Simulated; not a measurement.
**CsPbBr3, response to strain**

Consider CsPbBr$_{3}$ in the cubic perovskite structure (space group Pm-3m, No. 221).

```xyz
5
Lattice="5.7702 0.0000 0.0000 0.0000 5.7702 0.0000 0.0000 0.0000 5.7702" Properties=species:S:1:pos:R:3 pbc="T T T"
Cs     0.0000     0.0000     0.0000
Pb     2.8851     2.8851     2.8851
Br     2.8851     0.0000     2.8851
Br     0.0000     2.8851     2.8851
Br     2.8851     2.8851     0.0000
```

Cartesian axes are those of the cell as printed.

Strains are applied to the cell and any free atomic positions relax; under biaxial strain the out-of-plane vector relaxes too.

All numbers come from LDA/PAW, no spin-orbit coupling.

```tsv
change	out-of-plane strain	band gap
base	–	1.17 eV
biaxial strain +0.50 %, plane normal [111], relaxed out of plane	-0.75 %	1.15 eV
biaxial strain +1.00 %, plane normal [111], relaxed out of plane	-1.51 %	1.13 eV
biaxial strain +1.50 %, plane normal [111], relaxed out of plane	-2.26 %	1.11 eV
biaxial strain +2.00 %, plane normal [111], relaxed out of plane	___	___
biaxial strain +2.50 %, plane normal [111], relaxed out of plane	-3.66 %	1.08 eV
```

Question: Complete the table.

Answer: 
- biaxial strain +2.00 %, plane normal [111], relaxed out of plane, out-of-plane strain: -2.95 %
- biaxial strain +2.00 %, plane normal [111], relaxed out of plane, band gap: 1.10 eV

Spin-orbit coupling, missing from the scalar runs, can matter with Pb. No phonon test of stability was made. Many cubic perovskites are stable only at high temperature; tilts and polar distortions were not tested. This is not the structure that CsPbBr3 has at room temperature and ambient pressure.
